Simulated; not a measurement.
## Nearest Nb–Nb distance (Å) in related cells

A. NbO2 (rutile, P4₂/mnm)
B. NbO2 (I4₁/a)

Computed with an electronic-structure code (plane waves, PAW), its PAW set soft_1. Each column's cells are at rest at that level. The structures are the rest points that the relaxations reached, not proven lowest. The d electrons get no Hubbard U. Larger cells are relaxed from a start prepared with the learned potential CHGNet, on a coarser mesh till forces fall under 0.03 eV/Å, which some starts already meet. Mean over the atoms of the rarer kind, with the range where they differ.

```tsv
system	PBE
A	2.918
B	2.70
```

With PBE the value of A exceeds that of B by 0.218 Å.

The program is a quantum-chemistry and plane-wave code.
